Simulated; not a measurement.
Terminations of the (110) surface of bcc Nb, measured from the surface 'clean 1x1'. Atoms come from or go to: Ge: germanium, Hf: hcp Hf, I: ½ I2(g), Mo: bcc Mo, Nb: bcc Nb, Pd: fcc Pd, Re: hcp Re, Rh: fcc Rh, Ru: hcp Ru, Si: silicon, Ti: hcp Ti, W: bcc W. ΔE is the energy of forming the row's surface from that one (negative: more stable at these reservoirs); the vacuum level's shift is aligned on the shared bottom. No zero-point or thermal terms. These are constructed structures in small cells; real faces may alloy, dewet or reconstruct in larger ones, and not all known structures of the face are among them. Slabs of about 12 Å with all that they carry, Fermi-Dirac smearing of 0.1 eV. Bottom of the slabs: a bare face, its two planes held. Relaxed from the named starts with such symmetry as they have, on meshes of like density; energies extrapolated to zero smearing; no spin-orbit coupling, no U. Spin-polarised runs, if any, are marked in brackets, and their order is one that fits the cell; the others ran without spin. A dash marks a value that is undefined for that row (no clear gap, or no work function of a gapped slab) or was not read reliably on its mesh.

Calculation: PBE (plane waves to 420 eV, PAW).

| surface | atoms added per 1x1 | ΔE per 1x1 (eV) | shift of the vacuum level (eV) | work function (eV) |
|---|---|---|---|---|
| a pseudomorphic layer of Re in the host's stacking | +1 Re | 0.27 | 0.06 | 4.55 |
| p(2x2) layer of I, one a cell, on the site that continues the host's stacking | +0.25 I | -0.67 | -0.60 | 3.89 |
| a layer of W in place of the third plane | -1 Nb, +1 W | -0.06 | 0.02 | 4.50 |
| a pseudomorphic layer of Rh in the host's stacking | +1 Rh | [?] | -0.01 | 4.48 |
| a pseudomorphic layer of Mo in the host's stacking | +1 Mo | 0.24 | -0.07 | 4.42 |
| a layer of Ru in place of the second plane | -1 Nb, +1 Ru | [?] | -0.10 | 4.40 |
| a cell of two sites (a+b, b-a) layer of Si, one a cell, on the site that continues the host's stacking | +0.5 Si | -0.14 | 0.20 | 4.69 |
| a layer of Hf in place of the second plane | +1 Hf, -1 Nb | 0.35 | 0.15 | 4.64 |
| p(2x2), one Nb site of the top plane empty | -0.25 Nb | 0.35 | -0.55 | 3.95 |
| a pseudomorphic layer of Ge in the host's stacking | +1 Ge | -0.85 | 0.48 | 4.97 |
| a layer of Ti in place of the third plane | -1 Nb, +1 Ti | 0.06 | 0.00 | 4.49 |
| a layer of Pd in place of the second plane | -1 Nb, +1 Pd | [?] | 0.15 | 4.64 |

Q: Some entries are withheld; supply them.

A: 
- a pseudomorphic layer of Rh in the host's stacking, ΔE per 1x1 (eV): -0.57
- a layer of Ru in place of the second plane, ΔE per 1x1 (eV): -0.03
- a layer of Pd in place of the second plane, ΔE per 1x1 (eV): -0.18
